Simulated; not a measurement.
The parent structure is PtS₂ in the CdI2 type structure (space group P-3m1, No. 164; a = 3.5595 Å, c = 4.3825 Å; layered; relaxed with 0.1 eV smearing). Pt sits at the origin and S at (1/3, 2/3, 0.271) and (2/3, 1/3, 0.729). At this level the layers draw much too close together (c is typically about 5.04 Å in real PtS₂) and the bands overlap, so the cell is a metal, whereas real PtS₂ is a semiconductor. Axes: x lies along a and z along c of the hexagonal cell.

Level of theory: PBEsol-D3(BJ), scalar-relativistic without spin-orbit coupling.

Base values:

| Property | Result |
|---|---|
| Shortest interatomic distance | 2.374 Å |

Now apply this change: uniaxial strain ε_xx = +1.50 %, all other strain components held at zero; the atoms relax in the strained cell.

Task: How does this affect the shortest interatomic distance, stress and energy relative to the base?

Result: The shortest interatomic distance remains 2.374 Å; the stress (xx, yy, zz, yz, xz, xy; compression positive) amounts to (-3.9, -1.1, -0.7, 0.5, 0.0, 0.0) GPa; the energy rises by 2.9 meV/atom.

Whether these cells are dynamically stable was not tested. The final runs are not spin-polarised.
